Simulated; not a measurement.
**TlBr, pressure series**

The reference is TlBr in the CsCl type structure (space group Pm-3m, No. 221; a = 3.915 Å).

Cell and atoms are relaxed at each pressure.

The values are results of PBEsol, without spin-orbit coupling, not measurements.

```csv
pressure (GPa),volume per atom (Å³/atom)
-2,32.976
-1,31.253
0,29.992
0.9,29.060
2.1,28.072
4.5,?
9,24.577
22.5,21.263
30,20.074
```

Question: Fit the third-order Birch–Murnaghan form P(V) = (3B₀/2)[(V₀/V)^(7/3) − (V₀/V)^(5/3)]·[1 + (3/4)(B₀′ − 4)((V₀/V)^(2/3) − 1)] (squares taken in P) to the rows shown and predict the withheld row.

Answer: Least squares on the printed values gives V₀ = 30.003 Å³/atom, B₀ = 27.7 GPa, B₀′ = 4.9; this predicts 26.588 Å³/atom, and the run gives 26.559 Å³/atom, 0.029 lower.

The mesh was chosen for an insulator and is coarse for the gapless case. Load acts through the strain it causes; cell and atoms are relaxed under it. Whether these cells are dynamically stable was not tested. No other phases were tried under pressure. The final runs are not spin-polarised.
